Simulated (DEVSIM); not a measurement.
Structure: Pd/ZrO2/n-In0.53Ga0.47As capacitor, at 400 K.

```tsv
layer (left to right)	material	thickness (nm)	Nd (cm⁻³)
1	ZrO2	2.80	-
2	In0.53Ga0.47As	2200	6.9e16
```

Metal gate on the left, work function 5.2 eV. Fixed charge at the semiconductor interface 0 cm⁻² (in units of +e); no interface traps.

The device is made up for the run: typed textbook-type constants, with dimensions and the other settings drawn at random. Values at 300 K; Nc and Nv go as T^1.5, mobilities as T to minus their exponent, the gap by Varshni's rule with the affinity fixed.

| parameter | ZrO2 | In0.53Ga0.47As |
|---|---|---|
| gap (eV) | 5.7 | 0.74 |
| affinity (eV) | 2.6 | 4.51 |
| permittivity | 25 | 13.9 |
| Nc (cm⁻³) | - | 2.1e17 |
| Nv (cm⁻³) | - | 7.7e18 |
| Varshni α (eV/K) | - | 0.00035 |
| Varshni β (K) | - | 190 |

Model (solved in DEVSIM): 1D Poisson equation in equilibrium, Boltzmann statistics, complete ionisation; no quantum confinement or tunnelling. Metal contacts follow the ideal Schottky-Mott rule: no Fermi-level pinning, no interface dipoles.

The temperature was swept, all else fixed.

| temperature (K) | minimum of the low-frequency capacitance (μF/cm²) | threshold voltage (band bending 2φF) (V) |
|---|---|---|
| 250 | 0.113 | 0.01 |
| 300 | 0.122 | 0.06 |
| 350 | 0.132 | 0.10 |
| 400 | 0.145 | 0.14 |
| 450 | 0.163 | 0.19 |
| 500 | 0.189 | 0.24 |

From the first row to the last the minimum of the low-frequency capacitance goes from 0.113 to 0.189. From the first row to the last the threshold voltage (band bending 2φF) goes from 0.01 to 0.24.
